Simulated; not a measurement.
**Cu on the 1x1 (111) surface of fcc Pd, one in a 1x1 cell, started at the site 'bridge Pd-Pd (span 2.8 Å)'**

These are PBE (plane waves to 420 eV, PAW) values and carry that method's errors.

Model: 5-atom slab, 6.8 Å thick at the start under the adsorbate (thin: gaps and levels are the slab's own), 12x12x1 mesh, Fermi-Dirac 0.1 eV, dipole correction, 2 atoms held, the rest relaxed; start symmetry kept, larger cells not searched; no spin, no spin-orbit, no U, no dispersion correction. At the end it is bonded to 3 Pd. In PBE it is, or lies within 0.03 eV of, the lowest of the starts that converged.

| Quantity | Value |
|---|---|
| adsorption energy against an atom of fcc Cu | -0.031 eV |
| work function of the top face | 4.60 eV |
| change of the work function | -0.63 eV |
| change of the step from the bottom to the top vacuum level, against the clean slab | -0.59 eV |
| energy released by relaxation | 0.22 eV |
| height of the binding atom over the mean of the host atoms within 0.3 Å of the top one | 2.059 Å |
| distance from the binding atom to the nearest host atom in each of the top three Pd layers, from the top down | Pd at 2.61 Å, Pd at 4.65 Å, Pd at 6.63 Å |
| largest move of a host atom | 0.03 Å |
| note | in the relaxation the adsorbate left its starting site by 0.8 Å |
| cost | around 6 core-minutes (rough) |

A negative adsorption energy means that the adsorbate is more stable on the surface than in its reference.
